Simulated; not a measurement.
Some atoms of an NVE trajectory of AlN (zinc blende; a metastable form), cell Al32N32, started from the crystal [in the run: it stayed crystalline; mean temperature 2298 K (target 2340 K); density 3.10 g/cm³, volume +5 % from the start crystal's; mean pressure -1.4 GPa against a target of 0; under uneven stress (diagonal components 1.3 GPa apart)]; time step 1.0 fs, velocity Verlet. Computed with r2SCAN (plane waves, PAW). On the run's last frame a denser k-mesh moved the forces by 0.024 eV/Å rms, the static pressure by 0.20 GPa and the free energy by -12 meV/atom, which is about how far such values are converged.

```
atom  mass (u)                 x y z (Å)                       v (Å/fs)                F (eV/Å)
----  --------  ------------------------  -----------------------------  ----------------------
Al6     26.982  -0.34726 2.35036 2.18422    0.010903 -0.002944 0.001065    1.3908 2.3961 0.6747
Al32    26.982   1.85677 6.72781 4.41505  -0.004990 -0.008688 -0.004103    4.5375 4.5965 3.8319
Al40    26.982  6.38194 2.49748 -0.13680   -0.004197 0.007332 -0.016810   0.0791 0.9455 -0.6509
N44     14.007   7.42505 3.67877 7.65985  -0.035519 -0.005860 -0.005927  0.6878 -0.7565 -0.0268
Al45    26.982   4.12893 0.02236 4.23508  -0.000972 -0.000722 -0.002227   -0.8643 1.2463 1.1047
Al55    26.982   6.47907 4.62310 2.24275    -0.007805 0.008962 0.007726  -1.7854 0.6284 -0.3433
```

**Question.** Give their positions one step later.

**Answer.** x' = x + vΔt + FΔt²/(2m), with 1 eV/(Å·u) = 0.0096485 Å/fs².
```csv
atom,x' y' z' (Å)
Al6,-0.33611 2.34784 2.18541
Al32,1.85259 6.71994 4.41163
Al40,6.37776 2.50498 -0.15373
N44,7.38977 3.67265 7.65391
Al45,4.12780 0.02186 4.23306
Al55,6.47095 4.63218 2.25042
```
